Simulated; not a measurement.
**ferroelectric LiNbO3: the defect Eu on the Li site**

Calculation: PBE, PAW (plane waves to 420 eV). Cell: 120 sites, 2×2×1 repeats of a cell of 30 atoms; final energies on a 2×2×2 Γ-centred mesh. Site at the start: the Li site. Finite-size correction: monopole term and site-potential alignment. Dielectric constants: PBE linear response of the host. Host gap at this level: 3.53 eV. Finite-size and sampling errors can reach tenths of an eV here. The semilocal functional narrows the gap, so deep levels can fall outside it. Spin–orbit coupling is left out, and no Hubbard U is applied to the open shells. Each state is the lowest found from its start.

Charges with a result: +1, 0, −1. Others weren't obtained, and one of them could lie lower, also by skipping a charge.

| charge | moment (μB) | point group | largest move off a lattice site (Å) | image correction with alignment (eV) |
|---|---|---|---|---|
| +1 | 7.0 | C3 | 0.40 | 0.33 |
| 0† | 6.0 | – | 0.46 | 0.00 |
| −1† | fractional | – | 0.51 | -0.30 |

† Not settled in this cell, so no level is given: charge 0: a level filled in part, carriers not clearly localised, and only a start at 6 μB was run, so a state with the extra electron's spin parallel to the 4f shell could lie lower; charge −1: fractional moment, a level filled in part, carriers not clearly localised.

Point groups are those of the whole cell at tolerances of 0.03 and 0.1 Å ("near" where only the looser one holds); none is given for unsettled states. The image correction assumes a localised charge, so its value for charge −1 has no clear meaning.

Flagged in the runs: a host whose relaxation on this sampling wasn't shown to rest, a strain field that reaches the edge of the cell.

All states together cost roughly 12 core-hours.
